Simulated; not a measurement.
This input is the reference run, Cs in the bcc (W type) structure (space group Im-3m, No. 229), computed with PBE (plane waves to 420 eV, PAW, no spin-orbit coupling):

Input:
```yaml
crystal:
  lattice:
    - [-3.0784875654, 3.0784875654, 3.0784875654]
    - [3.0784875654, -3.0784875654, 3.0784875654]
    - [3.0784875654, 3.0784875654, -3.0784875654]
  atoms:
    - { symbol: Cs, position: [0, 0, 0] }
basis: { ecutwfc: 420, ecutrho_ratio: 4, xc_grid: 2, fft_grid_basis: typed }
kpoints: { mp_grid: { grid: [11, 11, 11] } }
hamiltonian:
  xc: pbe
  dispersion: none
  pseudopotentials: { kind: paw }
scf: { occupations: { method: fermi_dirac, width: 0.05 }, convergence: { dr2_threshold: 0.0000000001 } }
output: { forces: true, stress: true }
```

Question: Write the input for this change: a free-standing slab of 5 layers (5 atoms, 1 a layer) is cut normal to [110], with 15 Å of vacuum and the in-plane cell held at bulk; forces were under the threshold from the start, so the atoms kept their bulk positions.

Answer: 
Input:
```yaml
crystal:
  lattice:
    - [5.3320968737, 0, 0]
    - [-1.7773656246, 5.0271491432, 0]
    - [0, 0, 32.4145554663]
  atoms:
    - { symbol: Cs, position: [0.25, 0.25, 0.2313775368] }
    - { symbol: Cs, position: [0.75, 0.75, 0.3656887684] }
    - { symbol: Cs, position: [1.25, 1.25, 0.5] }
    - { symbol: Cs, position: [1.75, 1.75, 0.6343112316] }
    - { symbol: Cs, position: [2.25, 2.25, 0.7686224632] }
basis: { ecutwfc: 420, ecutrho_ratio: 4, xc_grid: 2, fft_grid_basis: typed }
kpoints: { mp_grid: { grid: [9, 9, 1] } }
hamiltonian:
  xc: pbe
  dispersion: none
  pseudopotentials: { kind: paw }
scf: { occupations: { method: fermi_dirac, width: 0.05 }, convergence: { dr2_threshold: 0.0000000005 } }
relax: { f_tol: 0.01, max_steps: 50 }
output: { forces: true, stress: true }
checkpoint: { write: state.ck, write_every: 1000 }
```
This is the input that was run; other choices of cell and start would serve too.

Stability against distortions was not tested. All final runs are without spin polarisation.
